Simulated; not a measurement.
N on monolayer 1H WS2, one in a 3x3 cell, energies for each (79.2 Å²). Energies are against ½ N2(g), without zero-point or thermal terms; each row is named by its start.

Host crystal: monolayer 1H WS2, with a band gap (PBE, scalar-relativistic without spin-orbit coupling).

Computed with PBE (plane waves to 420 eV, PAW).

Set-up: 28 atoms; mesh 2x2x1; 0.01 eV smearing; dipole correction on; 1 atoms held, the rest relaxed; each run with such symmetry as its start has; spin-polarised, no spin-orbit, no U, no dispersion correction.

A negative adsorption energy means that the adsorbate is more stable on the surface than in its reference. Starts that drift may end in the same place. Heights count from the host atoms within 0.3 Å of the top one.

```csv
starting site,E_ads (eV),height (Å),nearest host atom (Å),bonded to,change of the vacuum step (eV),lateral drift (Å),moment (μB)
top S,___,1.52,S 1.54,S,0.66,0.1,1.0
over W at depth 1.6 Å,4.91,0.76,S 1.57,S + W,___,0.7,1.0
hollow S-S-S (the adsorbate is not bonded to the surface),5.26,3.02,S 3.54,none within bonding distance,0.06,0.0,3.0
bridge S-S (span 3.2 Å),5.12,___,S 1.76,2 S,0.32,0.1,1.0
```

**Question.** Fill in the missing entries.

**Answer.** 
- top S, E_ads (eV): 3.99
- over W at depth 1.6 Å, change of the vacuum step (eV): 0.23
- bridge S-S (span 3.2 Å), height (Å): 1.16
